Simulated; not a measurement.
Consider these faces of diamond, relaxed from ideal cuts in 1x1 cells: (100), (110), (111), (210), (211), (221), (310), (311).

All values below come from PBE (plane waves to 420 eV, PAW).

Problem. Order them by surface energy (lowest first) at the level PBE.

Solution. (221) (4.66 J/m²), (110) (5.16 J/m²), (111) (5.67 J/m²), (210) (5.70 J/m²), (211) (5.98 J/m²), (311) (6.78 J/m²), (310) (6.89 J/m²), (100) (8.46 J/m²)
